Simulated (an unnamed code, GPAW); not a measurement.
A GPAW input for a self-consistent single point of NiPt3 (Pm-3m, 4 atoms in the cell) (DFT LDA (Perdew-Wang 92), plane waves, GPAW PAW datasets LDA (gpaw-data 1.0.1)):

```python
from ase import Atoms
from ase.units import GPa
from gpaw import GPAW

atoms = Atoms(['Ni', 'Pt', 'Pt', 'Pt'],
              cell=[[3.838463, 0.000000, 0.000000],
                    [0.000000, 3.838463, 0.000000],
                    [0.000000, 0.000000, 3.838463]],
              scaled_positions=[[0.000000, 0.000000, 0.000000],
                                [0.000000, 0.500000, 0.500000],
                                [0.500000, 0.000000, 0.500000],
                                [0.500000, 0.500000, 0.000000]],
              pbc=True)

atoms.set_initial_magnetic_moments([2.0, 0.0, 0.0, 0.0])

calc = GPAW(spinpol=True,
            mode={'name': 'pw', 'ecut': 850},
            xc='LDA',
            kpts=(9, 9, 9),
            occupations={'name': 'methfessel-paxton', 'width': 0.1, 'order': 0},
            nbands=-8,
            symmetry={'symmorphic': False, 'tolerance': 0.0005},
            maxiter=120)

atoms.calc = calc

energy = atoms.get_potential_energy()
print('Energy (eV):', round(energy, 6))
forces = atoms.get_forces()
print('Forces (eV/Ang):')
print(forces.round(5))
stress = atoms.get_stress()
print('Stress (GPa, Voigt):', (stress / GPa).round(4))
```

**Question.** Write the same calculation as an input for the unnamed code.

**Answer.** This is the input that was run; spellings and numerical settings could be chosen otherwise.

Unnamed-code input:
```yaml
crystal:
  lattice:
    - [3.838463, 0.000000, 0.000000]
    - [0.000000, 3.838463, 0.000000]
    - [0.000000, 0.000000, 3.838463]
  atoms:
    - { symbol: Ni, position: [0.000000, 0.000000, 0.000000], spin: 2.0 }
    - { symbol: Pt, position: [0.000000, 0.500000, 0.500000] }
    - { symbol: Pt, position: [0.500000, 0.000000, 0.500000] }
    - { symbol: Pt, position: [0.500000, 0.500000, 0.000000] }
kpoints:
  mp_grid: { grid: [9, 9, 9] }
hamiltonian:
  xc: lda
  pseudopotentials: { paw: { folder: ./paw }, kind: paw }
magnetization:
  spin_polarized: true
scf:
  occupations: { method: gaussian, width: 0.1 eV }
output:
  forces: true
  eigenvalues: true
  stress: true
```

Basis settings and potentials, where a program has them, do not carry over. This input uses DFT, LDA (PW92), plane waves, PAW files made with PBE. LDA parametrisations can differ slightly between programs. Both were run: pressure -9.46 GPa in GPAW and -8.66 in the unnamed code; size of the net moment 0.00 μB/atom in GPAW and 0.29 in the unnamed code. The unnamed code's pressure is the one without its finite-basis correction.

On GPAW: the starting cell comes from a database of computed structures (which also holds hypothetical and non-ambient phases and stackings), without a prior relaxation at this level. Its lattice was rescaled by a random factor within 2.5 % of one. The starting moments vanished: the run ended non-magnetic, which need not be the lowest state. With a pressure of about -9 GPa the cell is away from its equilibrium volume at this level.

On the unnamed code: the starting cell comes from a database of computed structures (which also holds hypothetical and non-ambient phases and stackings), without a prior relaxation at this level. Its lattice was rescaled by a random factor within 2.5 % of one. With one magnetic atom in the cell only a parallel order is possible. With a pressure of about -9 GPa the cell is away from its equilibrium volume at this level.
